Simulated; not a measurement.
A calculation on SiF4 (I-43m, No. 217, 5 atoms in the cell) returned lattice constant a 5.812 Å, cohesive energy 4.99 eV/atom.

Task: Which level of theory produced these numbers?
A. PBEsol
B. PBE
C. BLYP
D. PBEsol-D3(BJ)

Result: B, PBE

The others give: BLYP 6.539 Å, 4.87 eV/atom; PBEsol 5.658 Å, 5.25 eV/atom; PBEsol-D3(BJ) 5.426 Å, 5.29 eV/atom.

Each level is at its own equilibrium cell, from an equation-of-state fit.

Caveats: the relaxation could not lower the start's symmetry, so the cell can be a saddle point above a distorted one (BLYP, PBEsol, PBEsol-D3(BJ), PBE). The program's density-functional and Hartree–Fock values are scalar-relativistic unless marked +SOC, with PAW data made under PBE.
